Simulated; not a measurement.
How a calculation on a (111) slab of InGa3 (cut from a parent of space group no. 221; 16 atoms in the cell) responds to its settings

```
Ga3In
1.0
    6.08266     0.00000     0.00000
    3.04133     5.26774     0.00000
    0.00000     0.00000    17.44970
In Ga
4 12
Direct
  0.62121   0.93939   0.28654
  0.28788   0.60606   0.42885
  0.95454   0.27273   0.57116
  0.62121   0.93939   0.71346
  0.12121   0.43939   0.28654
  0.62121   0.43939   0.28654
  0.12121   0.93939   0.28654
  0.78788   0.10606   0.42885
  0.28788   0.10606   0.42885
  0.78788   0.60606   0.42885
  0.45454   0.77273   0.57116
  0.95454   0.77273   0.57116
  0.45454   0.27273   0.57116
  0.12121   0.43939   0.71346
  0.62121   0.43939   0.71346
  0.12121   0.93939   0.71346
```

Base run A: LDA (PW92), default PAW files made with PBE, self-consistent single point.

Its settings: basis.ecutwfc = 420 eV; kpoints.mp_grid.grid = 3 3 1; hamiltonian.xc = lda; hamiltonian.pseudopotentials = {kind: paw} (the program's default PAW files); scf.occupations.method = cold; scf.occupations.width = 0.272 eV.

The starting cell comes from a database of computed structures (which also holds hypothetical and non-ambient phases and stackings), without a prior relaxation at this level. The slab is cut from that crystal, and its faces are unrelaxed. Without a gap this mesh is coarse (it stands for a supercell whose shortest in-plane vector is 18 Å).

ΔF is the free energy per atom less that of run A. 

| run | kpoints.mp_grid.grid, scf.occupations.width | ΔF (meV/atom) | largest force (eV/Å) | TS (meV/atom) | k-points |
|---|---|---|---|---|---|
| A | 3 3 1, 0.272 eV | 0.00 | 0.266 | 3.4 | 3 |
| B | 1 1 1, 0.03 eV | -441.1 | 1.478 | 1.2 | 1 |
| C | 1 1 1, 0.1 eV | -444.0 | 1.478 | 4.1 | 1 |
| D | 1 1 1, 0.3 eV | -452.4 | 1.466 | 13.5 | 1 |
| E | 2 2 1, 0.03 eV | 78.3 | 0.335 | 0.4 | 2 |
| F | 2 2 1, 0.1 eV | 77.3 | 0.337 | 1.2 | 2 |
| G | 2 2 1, 0.3 eV | 81.5 | 0.336 | -11.6 | 2 |
| H | 3 3 1, 0.03 eV | 3.4 | 0.307 | -0.1 | 3 |
| I | 3 3 1, 0.1 eV | 2.8 | 0.293 | 1.8 | 3 |
| J | 3 3 1, 0.3 eV | -0.36 | 0.264 | 4.0 | 3 |
| K | 4 4 1, 0.03 eV | 10.6 | 0.262 | 0.0 | 4 |
| L | 4 4 1, 0.1 eV | 10.6 | 0.258 | -0.1 | 4 |
| M | 4 4 1, 0.3 eV | 15.3 | 0.312 | -9.2 | 4 |

Run G against A: The free energy rises by 81.5 meV/atom and the largest force goes from 0.266 to 0.336 eV/Å.

Run B against A: The free energy goes down by 441 meV/atom and the largest force goes from 0.266 to 1.478 eV/Å.

Keys are those of the program.
